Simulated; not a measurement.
```yaml
crystal:
  lattice:
    - [4.06417, 0.00000, 0.00000]
    - [0.00000, 4.06417, 0.00000]
    - [0.00000, 0.00000, 17.17440]
  atoms:
    - { symbol: Al, position: [0.00000, 0.00000, 0.99991] }
    - { symbol: As, position: [0.50000, 0.00000, 0.08302] }
    - { symbol: Al, position: [0.50000, 0.50000, 0.16617] }
    - { symbol: As, position: [0.00000, 0.50000, 0.24932] }
    - { symbol: Al, position: [0.00000, 0.00000, 0.33244] }
    - { symbol: As, position: [0.50000, 0.00000, 0.41523] }
    - { symbol: Ga, position: [0.50000, 0.50000, 0.49912] }
    - { symbol: As, position: [0.00000, 0.50000, 0.58268] }
    - { symbol: Ga, position: [0.00000, 0.00000, 0.66617] }
    - { symbol: As, position: [0.50000, 0.00000, 0.74967] }
    - { symbol: Ga, position: [0.50000, 0.50000, 0.83322] }
    - { symbol: As, position: [0.00000, 0.50000, 0.91711] }
```

Level of theory: PBE (plane waves to 420 eV, PAW). No spin–orbit coupling; PBE gaps are too small against experiment. Its k-point mesh 8×8×2, Fermi–Dirac width 0.01 eV.

Q: This cell holds two materials in layers. Name them, and give its gap.

A: A (001) superlattice of 3 double layers of AlAs and 3 of GaAs (both in the zinc blende type), in-plane lattice that of GaAs; the cell holds Al3As6Ga3.
| Property | Value |
|---|---|
| strain of bulk AlAs held on this lattice, in plane and along the normal | +0.33 %, then -0.33 % |
| PBE gap of the superlattice over the mesh and listed points off it | 0.87 eV |
